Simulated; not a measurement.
A periodic model of amorphous Si36Ge12: The frame is taken from the quench, at a set temperature of 300 K (mean kinetic temperature of the stretch 313 K), run with the CHGNet potential and a short-range wall. The volume is set by the preparation, not predicted. It is a model cell: composition and starting density were chosen by hand, and all elements were melted together. Levels lie close to the Fermi energy in this frame, and no moments were tried. The stretch lasted under a few ps.

```
GeSi3
1.0
   10.21836     0.00000     0.00000
    0.00000    10.21836     0.00000
    0.00000     0.00000    10.21836
Si Ge
36 12
Direct
  0.05350   0.31036   0.84016
  0.48601   0.93003   0.94298
  0.43684   0.31907   0.08938
  0.85208   0.46464   0.36073
  0.58817   0.68477   0.21323
  0.86122   0.66811   0.74313
  0.08243   0.73968   0.69071
  0.37370   0.10807   0.82362
  0.96913   0.76996   0.36612
  0.44926   0.33969   0.85803
  0.08012   0.98372   0.66180
  0.42554   0.20795   0.45677
  0.90025   0.51647   0.14318
  0.75701   0.67562   0.37086
  0.91177   0.98731   0.26084
  0.24937   0.65308   0.85148
  0.99610   0.88845   0.06957
  0.45432   0.75182   0.80903
  0.20941   0.46328   0.52232
  0.41797   0.51761   0.20975
  0.73179   0.76865   0.58374
  0.97462   0.30602   0.06556
  0.83670   0.32371   0.71976
  0.14768   0.68532   0.47858
  0.24118   0.43319   0.77659
  0.42841   0.85096   0.14886
  0.74103   0.10365   0.69439
  0.70668   0.98440   0.88738
  0.49368   0.06393   0.63556
  0.40693   0.43323   0.42264
  0.62616   0.24348   0.17083
  0.71210   0.60664   0.02693
  0.26742   0.67871   0.09191
  0.80832   0.79722   0.93404
  0.04685   0.68325   0.15515
  0.51052   0.83544   0.60655
  0.00888   0.30995   0.46539
  0.68879   0.28563   0.40077
  0.86262   0.96743   0.54617
  0.79797   0.13225   0.06058
  0.13887   0.08387   0.83994
  0.61585   0.47991   0.52611
  0.67460   0.02639   0.32306
  0.34902   0.81662   0.44780
  0.20493   0.08295   0.47382
  0.68236   0.46097   0.85013
  0.07869   0.18551   0.25884
  0.44757   0.10599   0.23109
```

The numbers are results of PBE, scalar-relativistic without spin-orbit coupling (plane waves to 420 eV, PAW), not measurements. Sampling: one k-point at (1/4, 1/4, 1/4); Fermi-Dirac width 0.05 eV; no spin polarisation. One k-point is coarse where levels lie close to the Fermi energy, as here: forces can move by some tenths of an eV/Å on a denser mesh.

### Question
What static pressure (without the ions' kinetic part) does the frame have on this sampling and cutoff?

### Answer
-1.43 GPa

### Question
Which atoms bear the largest forces, and how large is the r.m.s. force component?

### Answer
Si11 (3.51 eV/Å along [-0.28, -0.64, -0.72]), Ge41 (2.68 eV/Å along [0.06, 0.48, 0.88]), Si31 (1.84 eV/Å along [0.90, 0.35, 0.24]), Ge44 (1.83 eV/Å along [-0.63, 0.38, -0.67]), Si34 (1.75 eV/Å along [0.87, -0.45, 0.21]), Si19 (1.65 eV/Å along [-0.67, -0.20, 0.71]), Ge48 (1.64 eV/Å along [-0.83, -0.46, 0.30]), Si12 (1.61 eV/Å along [-0.42, -0.91, 0.02]). The r.m.s. component is 0.73 eV/Å.
